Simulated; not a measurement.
Three (001) junctions of the cubic perovskite type, all on the lattice of KTaO3.

Plane-wave PAW runs of the program at 420 eV without spin–orbit coupling: superlattices relaxed at PBE give the line-up of the potential, and HSE06 the edges of the strained bulks, on coarser meshes and at the points of PBE's edges. Conduction edges are the lowest valleys, and lattices are PBE's, which mostly lie over measured ones. Materials are held in the type named, stable or not.

The perovskites are held untilted by symmetry.

```json
[
 {"junction": "SrHfO3 less BaHfO3", "valence offset (eV)": "+0.14", "conduction offset (eV)": "+0.35"},
 {"junction": "SrZrO3 less SrHfO3", "valence offset (eV)": "+0.07", "conduction offset (eV)": "-0.38"}
]
```

Question: What does the direct junction give for SrZrO3 less BaHfO3, and how well does transitivity hold?

Answer: Valence +0.20 eV and conduction -0.04 eV. The two steps sum to +0.21 eV for the valence edge, so the direct junction departs by -0.01 eV, inside the rough 0.04 eV that the line-ups can be off.
